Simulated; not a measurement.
## Effect of isotropic strain −1.25 % on Mg2Ge

The reference is Mg₂Ge in the anti-fluorite structure (space group Fm-3m, No. 225; a = 6.3672 Å).

It is then changed as follows: the cell is scaled by 0.9875 in all directions; the atoms relax in the strained cell.

Level of theory: r2SCAN (PAW; 500 eV plane waves; no SOC). Γ-centred 9×9×9 mesh, Fermi–Dirac width 0.05 eV.

| quantity | base | changed | shift |
|---|---|---|---|
| volume per atom | 21.51 Å³ | 20.71 Å³ | -0.80 Å³ |
| space group | Fm-3m (No. 225) | Fm-3m (No. 225) | – |
| shortest interatomic distance | 2.757 Å | 2.723 Å | -0.034 Å |
| energy relative to the base (free energy F) | 0 meV/atom | +5.4 meV/atom | +5.4 meV/atom |
| pressure | -0.01 GPa | 2.26 GPa | +2.27 GPa |
| band gap | 0.44 eV | 0.41 eV | -0.03 eV |
| gap character | indirect, Γ → X | indirect, Γ → X | – |
| smallest direct gap | 1.67 eV | 1.90 eV | +0.23 eV |
| mean gap deformation potential ΔEg/Δln V | – | +0.8 eV | – |
| width of the top valence band | 2.76 eV | 2.85 eV | +0.084 eV |
| electron mass | 0.53 mₑ along k, 0.19 mₑ across (at X) | 0.53 mₑ along k, 0.19 mₑ across (at X) | – |
| hole mass (degenerate bands, along [100]) | 0.11, 0.34, 0.34 mₑ (at Γ) | 0.12, 0.34, 0.34 mₑ (at Γ) | – |
| valley order (the lowest conduction-band minima on the path, energy above the VBM, named in the base's zone) | X along ⟨100⟩ 0.44 eV; L along ⟨111⟩ 1.56 eV; Γ 1.67 eV | X along ⟨100⟩ 0.41 eV; L along ⟨111⟩ 1.74 eV; Γ 1.90 eV | – |

Final structure:

```yaml
crystal:
  lattice:
    - [0.00000, 3.14381, 3.14381]
    - [3.14381, 0.00000, 3.14381]
    - [3.14381, 3.14381, 0.00000]
  atoms:
    - { symbol: Ge, position: [0.00000, 0.00000, 0.00000] }
    - { symbol: Mg, position: [0.25000, 0.25000, 0.25000] }
    - { symbol: Mg, position: [0.75000, 0.75000, 0.75000] }
```

Masses are band curvatures over ±0.01 Å⁻¹ around the edge. Along k means along the line from Γ to the band edge. Stability against distortions was not tested.
